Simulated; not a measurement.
MoTe2: 4 layers

Take MoTe2 in the 2H-MoS2 type structure (space group P6_3/mmc, No. 194; a = 3.497 Å, c = 13.696 Å; layered, stacked along the Cartesian z axis) as the base.

Perturbation: a free-standing slab of 4 layers (12 atoms, 3 a layer) is cut normal to the stacking axis, with 15 Å of vacuum and the in-plane cell relaxed.

Computed with PBE-D3(BJ), without spin-orbit coupling. Γ-centred 11×11×1 mesh, Fermi–Dirac width 0.05 eV, for the changed cell.

| quantity | base | changed | shift |
|---|---|---|---|
| layer's space group (with vacuum) | – | P-3m1 (No. 164) | – |
| band gap | 0.60 eV | 0.68 eV | +0.074 eV |
| gap character | – | indirect, Γ → K–Γ (40 % along) | – |
| smallest direct gap | 1.03 eV | 1.10 eV | +0.07 eV |
| hole mass (in plane) | – | 1.3 mₑ (at Γ) | – |
| valence-band top at Γ (three highest levels, from the VBM) | 0.00, -0.18, -1.01 eV | 0.00, -0.03, -0.11 eV | – |
| excess energy per area of both faces (slab less bulk energy over the cell's area: twice a surface energy) | – | 0.63 J/m² | – |
| thickness between the outermost nuclei | – | 24.19 Å | – |
| in-plane lattice parameter a | 3.497 Å | 3.498 Å | +0.0018 Å |

Slab and bulk use different k-meshes, which limits the precision of the excess energy. Spin-orbit coupling, missing from the scalar runs, can matter with Te. Masses are band curvatures over ±0.01 Å⁻¹ around the edge. No phonon test of stability was made. The program warned that a D3 coordination switch lies within reach, so dispersion energies are less smooth here. Labels are those of the standard path for the cell's own space group.
